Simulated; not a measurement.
Input and output of a self-consistent single point for a (100) slab of KZnF3 (cut from a parent of space group no. 221; 10 atoms in the cell) (unnamed code).

Method: PBE+U, PAW files (plane waves; the unnamed code).

```
KZnF3
1.0
    4.03083     0.00000     0.00000
    0.00000     4.03083     0.00000
    0.00000     0.00000    18.07110
K Zn F
2 2 6
Direct
  0.00000   0.00000   0.44401
  0.00000   0.00000   0.66798
  0.50000   0.50000   0.33202
  0.50000   0.50000   0.55599
  0.50000   0.50000   0.44401
  0.00000   0.50000   0.33202
  0.50000   0.00000   0.33202
  0.50000   0.50000   0.66798
  0.00000   0.50000   0.55599
  0.50000   0.00000   0.55599
```

Reference input (self-consistent single point, DFT, PBE, plane waves, PAW files): basis.ecutwfc = 420 eV; kpoints.mp_grid.grid = 4 4 1; hamiltonian.xc = pbe; hamiltonian.pseudopotentials = {kind: paw} (the program's default PAW files); scf.occupations.method = gaussian; scf.occupations.width = 0.2 eV. This run's input differs from it in these lines:

Unnamed-code input:
```diff
@@ -27,2 +27,6 @@
     kind: paw
+  hubbard:
+    sites:
+      - { species: Zn, l: d, u_eff: 8.0 }
+    projectors: ortho-atomic
 scf:
```

Output, abridged:

```
SCF iter   1: F=—  HF=-14577.235746 eV  |F-HF|=—  |Δ(HF+E_count)|=         —  Δρ=7.61e-2  dr2=1.67e1  ethr=3.10e-3  ⟨swp⟩=9.7  Hψ=1427  notcnv=0
all-band conjugate gradients solve this SCF's bands
preconditioner: auto → Resta (q_TF=auto, 2.215 Å⁻¹)
SCF iter   2: F=—  HF=-14572.147747 eV  |F-HF|=—  |Δ(HF+E_count)|=    5.09e0  Δρ=3.58e-2  dr2=1.43e0  ethr=3.10e-3  ⟨swp⟩=3.5  Hψ=739  notcnv=0  defer=29
   [... lines left out ...]
SCF iter   7: F=—  HF=-14571.709354 eV  |F-HF|=—  |Δ(HF+E_count)|=   2.51e-5  Δρ=1.09e-4  dr2=3.20e-5  ethr=2.34e-7  ⟨swp⟩=2.0  Hψ=496  notcnv=0  defer=27
SCF iter   8: F=—  HF=-14571.709438 eV  |F-HF|=—  |Δ(HF+E_count)|=   8.40e-5  Δρ=3.20e-5  dr2=1.30e-6  ethr=3.81e-8  ⟨swp⟩=2.0  Hψ=516  notcnv=0  defer=27
SCF iter   9: F=—  HF=-14571.709439 eV  |F-HF|=—  |Δ(HF+E_count)|=   1.42e-6  Δρ=1.09e-5  dr2=2.01e-7  ethr=1.54e-9  ⟨swp⟩=2.0  Hψ=494  notcnv=0  defer=27
SCF iter  10: F=-14571.709439 eV  HF=-14571.709439 eV  |F-HF|=4.23e-8  |Δ(HF+E_count)|=   3.67e-9  Δρ=4.70e-6  dr2=3.45e-8  ethr=1.19e-10  ⟨swp⟩=17.0  Hψ=1850  notcnv=0
SCF 1 converged in 10 iterations: F = -14571.709439 eV  dr2 = 3.45e-8
Free energy (F): -14571.709439 eV
Internal energy: -14571.709439 eV  (E = F + TS)
E sigma→0 (E₀):  -14571.709439 eV
Fermi energy:    0.045836 eV
--- Forces (eV/Å), atoms counted from 1 ---
  atom   1  K     -0.00000000     0.00000000    -0.06091709
  atom   2  K     -0.00000000     0.00000000    -0.19051634
  atom   3  Zn    -0.00000000     0.00000000     0.36598112
  atom   4  Zn     0.00000000     0.00000000     0.40416983
  atom   5  F     -0.00000000     0.00000000    -0.19797980
  atom   6  F     -0.00000000     0.00000000    -0.35248928
  atom   7  F      0.00000000     0.00000000    -0.35248928
  atom   8  F     -0.00000000     0.00000000     0.44408390
  atom   9  F      0.00000000     0.00000000    -0.02992585
  atom  10  F     -0.00000000     0.00000000    -0.02992585
--- Stress (GPa, compression-positive) ---
        0.849417       0.000000       0.000000
        0.000000       0.849417       0.000000
        0.000000       0.000000       1.307340
  P = ⅓ Tr σ = 1.0021 GPa (10.021 kbar)
  The stress holds the Pulay correction. Without it, at fixed plane waves, as pw.x and ABINIT print it: P = 0.8290 GPa
Occupation matrices written to occupation_matrices
```

The run converged in 10 iterations. Against the reference run the largest force goes from 0.419 to 0.444 eV/Å and the gap on the mesh goes from 2.911 to 3.826 eV.

The starting cell comes from a database of computed structures (which also holds hypothetical and non-ambient phases and stackings), without a prior relaxation at this level. The slab is cut from that crystal, and its faces are unrelaxed. Its lattice was rescaled in the plane by a random factor within 2.5 % of one. Spin polarisation is off, though cut faces can carry moments; a gap of a slab can lie between surface states. The U value is a test value. The two faces of this cut differ, and no dipole correction was used.
